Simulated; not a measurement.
```yaml
crystal:
  lattice:
    - [5.68508, 0.00000, 0.00000]
    - [-2.84254, 4.92342, 0.00000]
    - [0.00000, 0.00000, 31.74000]
  atoms:
    - { symbol: Se, position: [0.33333, 0.00000, 0.29902] }
    - { symbol: Se, position: [0.66667, 0.66667, 0.29902] }
    - { symbol: Se, position: [0.00000, 0.33333, 0.29902] }
    - { symbol: Mo, position: [0.33333, 0.33333, 0.35156] }
    - { symbol: Mo, position: [0.66667, 0.00000, 0.35156] }
    - { symbol: Mo, position: [0.00000, 0.66667, 0.35156] }
    - { symbol: Se, position: [0.33333, 0.00000, 0.40752] }
    - { symbol: Se, position: [0.66667, 0.66667, 0.40752] }
    - { symbol: Se, position: [0.00000, 0.33333, 0.40752] }
    - { symbol: Hf, position: [0.33333, 0.33333, 0.47071] }
    - { symbol: Hf, position: [0.66667, 0.00000, 0.47071] }
    - { symbol: Hf, position: [0.00000, 0.66667, 0.47071] }
    - { symbol: Hf, position: [0.33333, 0.00000, 0.54620] }
    - { symbol: Hf, position: [0.66667, 0.66667, 0.54620] }
    - { symbol: Hf, position: [0.00000, 0.33333, 0.54620] }
    - { symbol: Hf, position: [0.33333, 0.33333, 0.62693] }
    - { symbol: Hf, position: [0.66667, 0.00000, 0.62693] }
    - { symbol: Hf, position: [0.00000, 0.66667, 0.62693] }
    - { symbol: Hf, position: [0.33333, 0.00000, 0.69976] }
    - { symbol: Hf, position: [0.66667, 0.66667, 0.69976] }
    - { symbol: Hf, position: [0.00000, 0.33333, 0.69976] }
```

Method: PBE+D3(BJ) (plane waves to 420 eV, PAW). Spin–orbit coupling is left out; the runs are not spin-polarised. Its k-point mesh 9×9×1, Fermi–Dirac width 0.05 eV. A dipole correction is on.

Name the layers and their stacking, and give its binding and band alignment.

Hf-slab (√3×√3) on MoSe2 (√3×√3), started at parallel, no shift (MoSe2 trigonal-prismatic (1H); layers strained to one cell); the local minimum reached from a spacing of 2.9 Å, and another start can end elsewhere.
- step of the vacuum level across the stack (top less bottom): +0.07 eV
- in-plane strain of Hf-slab against the same thin slab relaxed alone: +4.2 %
- interaction energy of the frozen layers: -157.6 meV/Å²
- interaction energy without the D3 term at this geometry: -92.5 meV/Å²
- work functions of the lower and upper faces: 4.20 and 4.28 eV
- estimate of the barrier from a rigid shift of the sheet's edges: withheld, since binding this strong or this close can mix the sheet's bands with the metal's
- work function of the free Hf-slab face: 4.31 eV
- electron barrier by the Schottky–Mott rule, from the layers frozen as in the stack: 0.53 eV
